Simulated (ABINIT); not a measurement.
# Equation of state of hcp Be (space group 194): energy against volume (ABINIT, LDA)

```yaml
crystal:
  lattice:
    - [2.20093, 0.00000, 0.00000]
    - [-1.10047, 1.90606, 0.00000]
    - [0.00000, 0.00000, 3.44076]
  atoms:
    - { symbol: Be, position: [0.66667, 0.33333, 0.75000] }
    - { symbol: Be, position: [0.33333, 0.66667, 0.25000] }
```

Method of the run: LDA (PW92), norm-conserving pseudopotentials (PseudoDojo nc-sr-04 LDA standard) (plane waves; ABINIT). Settings: pseudos = [Be.upf]; ecut = 57 Ha; occopt = 3; tsmear = 0.05 eV; ngkpt = 30 30 17; nshiftk = 1; shiftk = 0 0 0; potentials = PseudoDojo nc-sr-04 LDA standard; nband = 9; kptopt = 1; nstep = 80; tolvrs = 1e-12. The cell above is the first row's. The rows scale it uniformly. In all rows fractional positions and the k mesh are held. E is the free energy at the stated smearing, counted from the lowest row.

| V (Å^3/atom) | E (meV/atom) |
|---|---|
| 7.217 | ? |
| 7.374 | 2.07 |
| 7.531 | 0.00 |
| 7.688 | 0.66 |
| 7.845 | 3.82 |
| 8.002 | 9.26 |
| 8.159 | 16.79 |
| 8.315 | 26.24 |
| 8.472 | 37.45 |

Fit E against V with the third-order Birch-Murnaghan form, a cubic in V^(-2/3), and predict the withheld value at V = 7.217.

With u = V^(-2/3) - 0.252, the rows have u = 0.011956, 0.008274, 0.004719, 0.001282, -0.002042, -0.005259, -0.008354, -0.011374. Least squares gives E = 5.633 - 1556.51·u + 107249·u² - 166700·u³. Residuals (row less fit): 0.001, -0.002, 0.001, 0.007, 0.000, -0.019, 0.022, -0.007; standard error 0.015 (degrees of freedom: 4). Its minimum lies at u = 0.007384, so V0 = (0.259384)^(-3/2) = 7.570. There d²E/du² = 207100 and d³E/du³ = -1000000, so B0 = (4/9) × 7.570^(-7/3) × 207100 × 0.160218 = 131 GPa (the last factor turns the table's units into GPa), and B0' = 4 + (2/3) × 0.259384 × (-1000000)/207100 = 3.2. The program's pressures in the fitted runs (not shown) pass through zero at V = 7.57, 0.01 % from this V0. At the withheld row, u = 0.015770, so E = 5.633 - 1556.51 × 0.015770 + 107249 × 0.015770² - 166700 × 0.015770³ = 7.105 meV/atom. The calculation gives 7.13 meV/atom, 0.025 meV/atom above the prediction (0.1 % of the range of E in the table). The row lies outside the fitted rows, so this is an extrapolation. From the scatter of the fitted rows alone, a prediction at this place has a standard error of 0.045 meV/atom, so the miss is 0.6 times that.

Carrying the step between the two nearest rows on in a straight line would have given 4.14, off by 2.99; series whose last step already gives the withheld value aren't shown. The scan was laid around a cell of about the measured size, scaled by a guess for this functional; axis ratios and inner coordinates come from that cell. The runs keep the symmetry of the cell, so they don't test it for distortions. The shape of the cell and the inner coordinates aren't relaxed, so V0 and B0 belong to this uniform scaling; a relaxed crystal lies no higher in energy and is usually softer. Cutoffs and mesh are single choices, not tested for convergence of this quantity. Series with a scatter that would blur these digits, or in which a gap closes, are not shown. Nor are scans whose minimum lies at an end fitted in this form.
